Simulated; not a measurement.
## HgSe: Se → Ir

The reference is HgSe in the zinc blende structure (space group F-43m, No. 216; a = 6.133 Å).

One thing is altered: full substitution Se → Ir; the structure is relaxed again.

Calculations: PBEsol (PAW, no SOC). Γ-centred 14×14×14 mesh, Fermi–Dirac width 0.05 eV, for the changed cell.

```json
[
 {"quantity": "volume per atom", "base": "28.84 Å³", "changed": "26.29 Å³", "shift": "-2.55 Å³"},
 {"quantity": "density", "base": "8.05 g/cm³", "changed": "12.41 g/cm³", "shift": "+4.36 g/cm³"},
 {"quantity": "space group", "base": "F-43m (No. 216)", "changed": "F-43m (No. 216)", "shift": "–"},
 {"quantity": "shortest interatomic distance", "base": "5.019 bohr", "changed": "4.866 bohr", "shift": "-0.153 bohr"},
 {"quantity": "band gap", "base": "zero", "changed": "zero", "shift": "–"}
]
```

Final structure:

```yaml
crystal:
  lattice:
    - [0.00000, 2.97332, 2.97332]
    - [2.97332, 0.00000, 2.97332]
    - [2.97332, 2.97332, 0.00000]
  atoms:
    - { symbol: Ir, position: [0.75000, 0.75000, 0.75000] }
    - { symbol: Hg, position: [0.00000, 0.00000, 0.00000] }
```

With Hg present, leaving out spin-orbit coupling can change the band edges. No phonon test of stability was made. As relaxed here, HgIr is a hypothetical phase, not in the database extracts checked. The final runs are not spin-polarised. An odd electron count without spin: HgIr. HgIr has a high density of states at the Fermi level and may be magnetic at this level. The zero gap of HgSe agrees with its known nature: a semimetal with inverted bands that touch at Γ.
